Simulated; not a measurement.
Start from HgS (space group P3_221, No. 154; made of chains).

```
HgS
1.0
    4.13867     0.00000     0.00000
   -2.06933     3.58419     0.00000
    0.00000     0.00000     9.40786
Hg S
3 3
Direct
  0.71009   0.00000   0.66667
  0.00000   0.71009   0.33333
  0.28991   0.28991   0.00000
  0.49985   0.00000   0.16667
  0.00000   0.49985   0.83333
  0.50015   0.50015   0.50000
```

Computed with DFT with PBEsol, PAW potentials and a 420 eV plane-wave cutoff, no spin-orbit coupling.

One change was made to it. Results:

| quantity | base | after |
|---|---|---|
| shortest interatomic distance | 2.387 Å | 2.539 Å |
| density | 8.31 g/cm³ | 9.17 g/cm³ |

Question: Which change produced these results?
A. Hg → Au
B. S → Se
C. Hg → Tl

Answer: B, S → Se. For comparison, the shortest interatomic distance in the other runs: Hg → Tl gives 2.863 Å; Hg → Au gives 2.403 Å.

No phonon test of stability was made. As relaxed here, TlS and AuS are hypothetical phases, not in the database extracts checked. For HgSe in this form, whether it has been made was not checked. The final runs are not spin-polarised. An odd electron count without spin: TlS and AuS. TlS (to Fm-3m) changed shape or symmetry markedly on relaxing and may have left the parent's structure type. No dispersion term is included in the PBEsol runs. This is not the structure that HgSe has at room temperature and ambient pressure.
